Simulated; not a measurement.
A run: PbI2 with a change (isotropic strain −2.47 %); r2SCAN+rVV10 (PAW, without spin-orbit coupling).

Input:

Input:
```yaml
crystal:
  lattice:
    - [4.4472882112, 0, 0]
    - [-2.2236441056, 3.8514645689, 0]
    - [0, 0, 6.8796796532]
  atoms:
    - { symbol: Pb, position: [0, 0, 0] }
    - { symbol: I, position: [0.3333333333, 0.6666666667, 0.2667153113] }
    - { symbol: I, position: [0.6666666667, 0.3333333333, 0.7332846887] }
basis: { ecutwfc: 500, ecutrho_ratio: 4, xc_grid: 4, fft_grid_basis: typed }
kpoints: { mp_grid: { grid: [8, 8, 5] } }
hamiltonian:
  xc: r2scan
  dispersion: rvv10
  pseudopotentials: { kind: paw }
scf: { occupations: { method: fermi_dirac, width: 0.05 }, convergence: { dr2_threshold: 0.0000000003 } }
relax: { f_tol: 0.005, max_steps: 50 }
output: { forces: true, stress: true }
checkpoint: { write: state.ck, write_every: 1000 }
```

Output (explanatory and most iteration lines left out):

```
Relaxation: its limit of steps is 50 (relax.max_steps)
Pseudopotential: Pb, paw, valence charge 14
Pseudopotential: I, paw, valence charge 17
Crystal: 3 atoms, lattice volume = 117.839 Å³
Basis set: ecut = 500 eV, 2959 PW (Γ), exchange–correlation on 144×144×216 points (64 copies of the dense FFT grid, shifted against one another)
Bands: 29, of which v1, the nominal top of the filled ones, is band 24 counted from 1 (23 counted from 0)
Symmetry: 12 space group operations
Space group: P-3m1 (ITA 164), of the structure as read, at distance tolerance 4.9e-5 Å
k-points: 40 of 320
Functional: x = r2scan, c = r2scan + rvv10(b = 11.95, C = 0.0093); τ floored in thin density (d = 2e-4 eV/Å³)
SCF iter   1: F=—  HF=-26971.574869 eV  |F-HF|=—  |Δ(HF+E_count)|=         —  Δρ=3.84e-3  dr2=1.85e-2  dr2_τ=2.13e-3  ethr=1.77e-3  ⟨swp⟩=8.2  Hψ=6012  notcnv=0
SCF iter   2: F=—  HF=-26971.588580 eV  |F-HF|=—  |Δ(HF+E_count)|=   1.37e-2  Δρ=1.64e-3  dr2=3.81e-3  dr2_τ=1.08e-4  ethr=3.85e-5  ⟨swp⟩=2.2  Hψ=2210  notcnv=0  defer=38
SCF 1 converged in 9 iterations: F = -26971.588480 eV  dr2 = 2.92e-11
relax step   1: F+E_penalty+E_count = -26971.58848019 eV  Δ(F+E_penalty+E_count) = +0.000e0 eV  max|allowed force component| = 4.084e-1 eV/Å  Δτ_max = 0.0000 Å  (9 SCF iters, accepted)
Crystal: 3 atoms, lattice volume = 117.839 Å³
SCF iter   1: F=—  HF=-26971.507103 eV  |F-HF|=—  |Δ(HF+E_count)|=         —  Δρ=3.91e-3  dr2=1.34e-2  dr2_τ=2.53e-1  ethr=3.49e-5  ⟨swp⟩=2.0  Hψ=5295  notcnv=0  defer=35
SCF iter   2: F=—  HF=-26971.600284 eV  |F-HF|=—  |Δ(HF+E_count)|=   9.32e-2  Δρ=2.18e-3  dr2=3.22e-3  dr2_τ=1.29e-4  ethr=2.80e-5  ⟨swp⟩=3.4  Hψ=2685  notcnv=0  defer=35
SCF 2 converged in 9 iterations: F = -26971.601644 eV  dr2 = 1.17e-10
relax step   2: F+E_penalty+E_count = -26971.60164398 eV  Δ(F+E_penalty+E_count) = -1.316e-2 eV  max|allowed force component| = 3.103e-1 eV/Å  Δτ_max = 0.1350 Å  (9 SCF iters, accepted)
Crystal: 3 atoms, lattice volume = 117.839 Å³
SCF iter   1: F=—  HF=-26971.596531 eV  |F-HF|=—  |Δ(HF+E_count)|=         —  Δρ=1.67e-3  dr2=2.51e-3  dr2_τ=4.54e-2  ethr=4.91e-5  ⟨swp⟩=6.5  Hψ=4138  notcnv=0  defer=39
SCF iter   2: F=—  HF=-26971.619457 eV  |F-HF|=—  |Δ(HF+E_count)|=   2.29e-2  Δρ=8.95e-4  dr2=5.47e-4  dr2_τ=2.90e-5  ethr=5.24e-6  ⟨swp⟩=3.0  Hψ=2866  notcnv=0  defer=39
SCF 3 converged in 8 iterations: F = -26971.619723 eV  dr2 = 2.78e-11
relax step   3: F+E_penalty+E_count = -26971.61972326 eV  Δ(F+E_penalty+E_count) = -1.808e-2 eV  max|allowed force component| = 9.745e-3 eV/Å  Δτ_max = 0.0565 Å  (8 SCF iters, accepted)
Crystal: 3 atoms, lattice volume = 117.839 Å³
SCF iter   1: F=—  HF=-26971.619719 eV  |F-HF|=—  |Δ(HF+E_count)|=         —  Δρ=5.73e-5  dr2=2.93e-6  dr2_τ=5.29e-5  ethr=6.07e-8  ⟨swp⟩=4.0  Hψ=3307  notcnv=0  defer=39
SCF iter   2: F=—  HF=-26971.619741 eV  |F-HF|=—  |Δ(HF+E_count)|=   2.19e-5  Δρ=3.07e-5  dr2=6.98e-7  dr2_τ=3.42e-8  ethr=6.10e-9  ⟨swp⟩=2.0  Hψ=2440  notcnv=0  defer=39
SCF 4 converged in 6 iterations: F = -26971.619741 eV  dr2 = 3.56e-11
relax step   4: F+E_penalty+E_count = -26971.61974107 eV  Δ(F+E_penalty+E_count) = -1.781e-5 eV  max|allowed force component| = 4.882e-4 eV/Å  Δτ_max = 0.0019 Å  (6 SCF iters, accepted)
Crystal: 3 atoms, lattice volume = 117.839 Å³
SCF iter   1: F=—  HF=-26971.619741 eV  |F-HF|=—  |Δ(HF+E_count)|=         —  Δρ=1.84e-7  dr2=3.56e-11  dr2_τ=9.72e-13  ethr=1.00e-12  ⟨swp⟩=2.5  Hψ=5848  notcnv=0  defer=20
SCF iter   2: F=-26971.619741 eV  HF=-26971.619741 eV  |F-HF|=2.18e-11  |Δ(HF+E_count)|=  7.28e-12  Δρ=9.73e-8  dr2=9.05e-12  dr2_τ=2.10e-13  ethr=1.00e-12  ⟨swp⟩=4.0  Hψ=3593  notcnv=0
SCF 5 converged in 2 iterations: F = -26971.619741 eV  dr2 = 9.05e-12
SCF converged after 2 iterations
Free energy (F): -26971.619741 eV
Internal energy: -26971.619741 eV  (E = F + TS)
E sigma→0 (E₀):  -26971.619741 eV
Fermi energy:    7.149456 eV
--- Forces (eV/Å), atoms counted from 1 ---
  atom   1  Pb    -0.00000000     0.00000000     0.00000000
  atom   2  I      0.00000000    -0.00000000     0.00048786
  atom   3  I      0.00000000     0.00000000    -0.00048786
--- Stress (GPa, compression-positive) ---
        1.459860       0.000000       0.000000
        0.000000       1.459860      -0.000000
        0.000000      -0.000000       1.362070
  P = ⅓ Tr σ = 1.4273 GPa (14.273 kbar)
--- Relaxed structure (4 steps of the walk, 4 accepted, 0 SCFs on fresh bases) ---
  atoms:
    - { symbol: Pb, position: [3.759176622767707e-37, 0.0, 0.0] }
    - { symbol: I, position: [0.3333333333333333, 0.6666666666666666, 0.27783907773431704] }
    - { symbol: I, position: [0.6666666666666665, 0.3333333333333333, 0.7221609222656828] }
```

Spin-orbit coupling, missing from the scalar runs, can matter with I and Pb. Whether these cells are dynamically stable was not tested. The cell was made from PbI$_{2}$ in the CdI2 type structure (space group P-3m1, No. 164) by this change: isotropic strain −2.47 %.
